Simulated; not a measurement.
# Ti: response to strain

Consider Ti (space group P6/mmm, No. 191; a = 4.581 Å, c = 2.832 Å; a cell from a computed database, its experimental status unchecked; relaxed with 0.1 eV smearing). Axes: x lies along a and z along c of the hexagonal cell.

Strains are applied to the cell and any free atomic positions relax; under biaxial strain the out-of-plane vector relaxes too; under stress the whole cell relaxes.

Level of theory: PBE (PAW; 420 eV plane waves; no spin-orbit coupling), earlier PAW set.

Notes on the quantities. pressure: mean of the normal stresses, compression positive; energy relative to the base: free energy F.

```csv
change,pressure,energy relative to the base,space group
base,0.0 GPa,0 meV/atom,P6/mmm (No. 191)
"biaxial strain +3.52 %, plane normal [001], relaxed out of plane",-5.2 GPa,–,P6/mmm (No. 191)
"biaxial strain +4.21 %, plane normal [001], relaxed out of plane",-5.9 GPa,–,P6/mmm (No. 191)
isotropic strain +1.14 %,-3.6 GPa,+6.8 meV/atom,P6/mmm (No. 191)
isotropic strain +3.83 %,-10.2 GPa,+71 meV/atom,P6/mmm (No. 191)
uniaxial strain ε_yy = +1.30 %,-1.4 GPa,+1.7 meV/atom,Cmmm (No. 65)
uniaxial strain ε_zz = +1.05 %,-1.2 GPa,+1.4 meV/atom,P6/mmm (No. 191)
tensor shear ε_xz = +1.04 %,0.0 GPa,+1.2 meV/atom,C2/m (No. 12)
"uniaxial stress, 5 GPa compression along z",–,+5.8 meV/atom,P6/mmm (No. 191)
tensor shear ε_xy = +0.60 %,0.0 GPa,+0.4 meV/atom,P2/m (No. 10)
```

Beyond what the load breaks, stability against distortions was not tested. The final runs are not spin-polarised. This is not the structure that Ti has at room temperature and ambient pressure.
